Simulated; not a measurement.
Cubic perovskite RbCaF3 (cubic form, which distorts at low temperature) was calculated with PBE (plane waves, PAW).

Run with plane-wave cutoff 520 eV, 8×8×8 k mesh, Fermi–Dirac smearing 0.01 eV, scalar-relativistic PAW data made under PBE.

The cell is scaled about its equilibrium volume:

| V (Å³/atom) | P (GPa) | direct gap at Γ (eV) | smallest gap on the k mesh (eV) |
|---|---|---|---|
| 17.294 | 3.37 | 6.857 | 6.735 |
| 17.662 | 2.12 | 6.755 | 6.621 |
| 18.030 | 1.00 | 6.656 | 6.513 |
| 18.398 | 0.00 | 6.561 | 6.409 |
| 18.766 | -0.89 | 6.468 | 6.310 |
| 19.134 | -1.69 | 6.379 | 6.214 |
| 19.502 | -2.41 | 6.292 | 6.123 |

The fundamental gap (6.41 eV at the equilibrium volume, with added k points) lies elsewhere than Γ–Γ.

Note: the relaxation could not lower the start's symmetry, so the cell can be a saddle point above a distorted one.

Spin–orbit coupling is not included.
